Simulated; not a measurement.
Bulk modulus of HfO₂ (model structure, from the tetragonal ZrO2 type, P4₂/nmc, No. 137) at several levels of theory

No measured value is used here.

```csv
level (code),value (GPa),cell (Å³/atom)
LDA,?,10.64
PBEsol,195,10.95
r²SCAN,194,11.09
```

### Question
Fill in the missing entries.

### Answer

- LDA, value (GPa): 217

Density-functional levels without +SOC have no spin–orbit coupling. LDA, PBEsol, r²SCAN: the bulk modulus is −V dP/dV from two relaxed cells at ±2 % in volume. Each level is taken at its own relaxed cell. Cutoffs differ between the levels. The program's density-functional and Hartree–Fock values are scalar-relativistic unless marked +SOC, with PAW data made under PBE.

A model structure was made by putting elements into a prototype or built by hand; it is no filed structure, need not be a known phase, and can be a saddle point held by its symmetry.
